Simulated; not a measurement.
Crystal: LiI (Fm-3m, rock salt, 2 atoms a cell, 26.6 Å³ an atom); planes in its conventional cell.

All values below come from r2SCAN (plane waves, PAW).

No gap correction and no spin-orbit coupling; mid-gap values are interpolated between computed energies.

| plane | area of the cell (Å²) | mid-gap κ (1/Å) | largest κ in the gap (1/Å) |
|---|---|---|---|
| (001) | 17.8 | 0.33 | 0.34 |
| (110) | 25.2 | (withheld) | (withheld) |
| (111) | 15.4 | (withheld) | (withheld) |

**Question.** The slowest decay depends on the direction. Supply the withheld values.

**Answer.** 
- (110), mid-gap κ (1/Å): 0.29
- (110), largest κ in the gap (1/Å): 0.29
- (111), mid-gap κ (1/Å): 0.29
- (111), largest κ in the gap (1/Å): 0.29
